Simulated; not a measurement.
Starting geometry of a relaxation of a model of amorphous IGZO (In6Ga12Zn6O33), as a machine-learned potential (CHGNet) left it. It is a model cell: composition and starting density were chosen by hand, and all elements were melted together.

```
CELL_PARAMETERS angstrom
      8.88261     0.00000     0.00000
      0.00000     8.88261     0.00000
      0.00000     0.00000     8.88261
ATOMIC_POSITIONS crystal
  In 0.96295 0.15599 0.81721
  In 0.38359 0.24415 0.46607
  In 0.88484 0.61537 0.00961
  In 0.50796 0.95613 0.28880
  In 0.21715 0.38960 0.96529
  In 0.08331 0.05177 0.49332
  Ga 0.64181 0.92353 0.90952
  Ga 0.01057 0.70697 0.38323
  Ga 0.05606 0.79069 0.75974
  Ga 0.31855 0.07252 0.94685
  Ga 0.15811 0.86044 0.14133
  Ga 0.02102 0.35974 0.29334
  Ga 0.53699 0.57134 0.97245
  Ga 0.75355 0.88727 0.59112
  Ga 0.69266 0.58486 0.29552
  Ga 0.58296 0.28139 0.80254
  Ga 0.72314 0.22637 0.45142
  Ga 0.38627 0.86740 0.64654
  Zn 0.67701 0.25424 0.11386
  Zn 0.35716 0.58679 0.27734
  Zn 0.55941 0.56385 0.58810
  Zn 0.21276 0.51554 0.60983
  Zn 0.83894 0.99859 0.21952
  Zn 0.91595 0.44158 0.63810
  O  0.13141 0.15969 0.99121
  O  0.34383 0.99283 0.48168
  O  0.57763 0.77878 0.61864
  O  0.71812 0.99700 0.42012
  O  0.34101 0.95190 0.11628
  O  0.71889 0.46470 0.46816
  O  0.38099 0.48240 0.47273
  O  0.45167 0.96710 0.82139
  O  0.12972 0.36464 0.74659
  O  0.24593 0.71858 0.69090
  O  0.95629 0.82337 0.55129
  O  0.03953 0.45870 0.11023
  O  0.19465 0.72517 0.29576
  O  0.03395 0.50809 0.45224
  O  0.66978 0.72771 0.96135
  O  0.90286 0.21749 0.58297
  O  0.85683 0.70303 0.24281
  O  0.54581 0.20962 0.30227
  O  0.35125 0.56044 0.05726
  O  0.17050 0.23704 0.37117
  O  0.67570 0.47930 0.11205
  O  0.57137 0.20727 0.61123
  O  0.79863 0.96614 0.77903
  O  0.43130 0.25059 0.95209
  O  0.66410 0.01671 0.09522
  O  0.03398 0.95938 0.28030
  O  0.12618 0.99920 0.72448
  O  0.76807 0.26967 0.89962
  O  0.85048 0.24064 0.27200
  O  0.53506 0.71863 0.30002
  O  0.92456 0.61653 0.77382
  O  0.04806 0.80014 0.97636
  O  0.52730 0.48242 0.78584
```

Level of theory: PBE, scalar-relativistic without spin-orbit coupling (plane waves to 420 eV, PAW). Sampling: the zone centre alone; Fermi-Dirac width 0.02 eV; no spin polarisation. The cell may change its volume, not its shape.

Bonds are counted up to In-In 3.12 Å, In-Ga 2.90 Å, In-Zn 2.90 Å, In-O 2.76 Å, Ga-Ga 2.68 Å, Ga-Zn 2.68 Å, Ga-O 2.30 Å, Zn-Zn 2.68 Å, Zn-O 2.42 Å, O-O 1.58 Å. Two cations that share two anions don't count as bonded, nor two that share one unless they lie closer than In-In 3.04 Å, In-Ga 2.82 Å, In-Zn 2.82 Å, Ga-Ga 2.61 Å, Ga-Zn 2.61 Å, Zn-Zn 2.61 Å.

Task: What does the relaxation do?

Result: The energy falls by 10 meV/atom in 11 steps, and the largest force component goes from 0.29 to 0.013 eV/Å. The run converged. The volume changes by +4.6 %, to 733.0 Å³ (the energy change holds a step of up to some meV/atom where a fresh plane-wave basis is taken at the new cell). Stress components of up to 1.9 GPa stay. Mean coordination at one set of cut-offs (metal atoms count anions alone where O, N, F or Cl are present): In 5.67 to 5.50, Ga 4.25 to 4.25, Zn 4.33 to 4.17, O 3.36 to 3.30.

Task: How do the atoms move (Å, apart from the cell's own change and a common shift)?

Result: 
```json
[
 {"atom": "Zn24", "dx": "0.37", "dy": "-0.08", "dz": "0.11"},
 {"atom": "O33", "dx": "0.34", "dy": "0.07", "dz": "-0.16"},
 {"atom": "O55", "dx": "0.20", "dy": "-0.12", "dz": "0.13"},
 {"atom": "Zn22", "dx": "0.19", "dy": "0.14", "dz": "-0.07"},
 {"atom": "In1", "dx": "-0.16", "dy": "-0.16", "dz": "0.02"},
 {"atom": "O51", "dx": "-0.18", "dy": "-0.05", "dz": "-0.08"},
 {"atom": "O35", "dx": "-0.12", "dy": "-0.15", "dz": "0.02"},
 {"atom": "O25", "dx": "-0.03", "dy": "0.01", "dz": "-0.17"},
 {"atom": "Zn23", "dx": "-0.04", "dy": "0.10", "dz": "0.11"},
 {"atom": "O52", "dx": "-0.08", "dy": "-0.11", "dz": "0.04"},
 {"atom": "O29", "dx": "-0.09", "dy": "0.08", "dz": "0.07"},
 {"atom": "O31", "dx": "0.07", "dy": "0.05", "dz": "-0.11"},
 {"atom": "O54", "dx": "-0.04", "dy": "0.06", "dz": "-0.12"},
 {"atom": "O46", "dx": "-0.04", "dy": "0.12", "dz": "-0.01"},
 {"atom": "O47", "dx": "-0.10", "dy": "-0.06", "dz": "0.00"},
 {"atom": "O32", "dx": "-0.04", "dy": "-0.07", "dz": "0.09"},
 {"atom": "O30", "dx": "-0.07", "dy": "0.01", "dz": "-0.10"},
 {"atom": "Zn20", "dx": "-0.04", "dy": "0.09", "dz": "-0.06"},
 {"atom": "Ga17", "dx": "0.00", "dy": "0.09", "dz": "0.06"},
 {"atom": "O34", "dx": "0.01", "dy": "0.09", "dz": "-0.06"},
 {"atom": "In5", "dx": "0.00", "dy": "0.01", "dz": "-0.10"},
 {"atom": "Ga8", "dx": "-0.07", "dy": "-0.07", "dz": "0.01"},
 {"atom": "O40", "dx": "0.00", "dy": "0.05", "dz": "0.08"},
 {"atom": "O37", "dx": "-0.09", "dy": "-0.02", "dz": "-0.03"},
 {"atom": "In2", "dx": "0.01", "dy": "0.08", "dz": "-0.05"},
 {"atom": "Ga7", "dx": "-0.02", "dy": "-0.05", "dz": "0.08"},
 {"atom": "Ga15", "dx": "-0.08", "dy": "0.01", "dz": "-0.04"},
 {"atom": "O50", "dx": "-0.07", "dy": "-0.02", "dz": "0.05"},
 {"atom": "O28", "dx": "-0.01", "dy": "0.06", "dz": "0.07"},
 {"atom": "O36", "dx": "0.04", "dy": "-0.08", "dz": "-0.02"},
 {"atom": "Ga11", "dx": "-0.06", "dy": "0.04", "dz": "0.05"},
 {"atom": "O41", "dx": "-0.03", "dy": "-0.08", "dz": "0.00"},
 {"atom": "O27", "dx": "-0.04", "dy": "-0.02", "dz": "-0.07"},
 {"atom": "O57", "dx": "0.08", "dy": "0.02", "dz": "0.03"},
 {"atom": "Zn21", "dx": "0.07", "dy": "-0.04", "dz": "0.02"},
 {"atom": "O26", "dx": "0.00", "dy": "0.07", "dz": "0.05"},
 {"atom": "In3", "dx": "0.06", "dy": "0.01", "dz": "0.06"},
 {"atom": "O56", "dx": "-0.03", "dy": "0.07", "dz": "0.02"},
 {"atom": "O53", "dx": "-0.01", "dy": "0.03", "dz": "0.07"},
 {"atom": "Ga18", "dx": "0.04", "dy": "0.05", "dz": "0.01"},
 {"atom": "O48", "dx": "-0.04", "dy": "-0.01", "dz": "-0.05"},
 {"atom": "O39", "dx": "0.04", "dy": "-0.04", "dz": "-0.03"},
 {"atom": "Ga14", "dx": "-0.03", "dy": "-0.05", "dz": "-0.01"},
 {"atom": "In6", "dx": "0.05", "dy": "-0.01", "dz": "-0.02"},
 {"atom": "Ga10", "dx": "-0.01", "dy": "0.02", "dz": "0.05"},
 {"atom": "O49", "dx": "0.01", "dy": "-0.02", "dz": "0.04"},
 {"atom": "Zn19", "dx": "0.00", "dy": "0.01", "dz": "0.05"},
 {"atom": "In4", "dx": "0.00", "dy": "0.04", "dz": "0.02"},
 {"atom": "O38", "dx": "0.02", "dy": "-0.04", "dz": "-0.01"},
 {"atom": "Ga9", "dx": "0.00", "dy": "-0.04", "dz": "0.00"},
 {"atom": "O43", "dx": "0.00", "dy": "-0.02", "dz": "-0.03"},
 {"atom": "O42", "dx": "0.00", "dy": "-0.04", "dz": "0.00"},
 {"atom": "Ga13", "dx": "0.02", "dy": "0.00", "dz": "0.03"},
 {"atom": "Ga16", "dx": "-0.03", "dy": "0.01", "dz": "0.01"},
 {"atom": "O44", "dx": "0.01", "dy": "-0.03", "dz": "-0.01"},
 {"atom": "Ga12", "dx": "0.03", "dy": "-0.01", "dz": "0.00"},
 {"atom": "O45", "dx": "-0.01", "dy": "-0.02", "dz": "-0.01"}
]
```
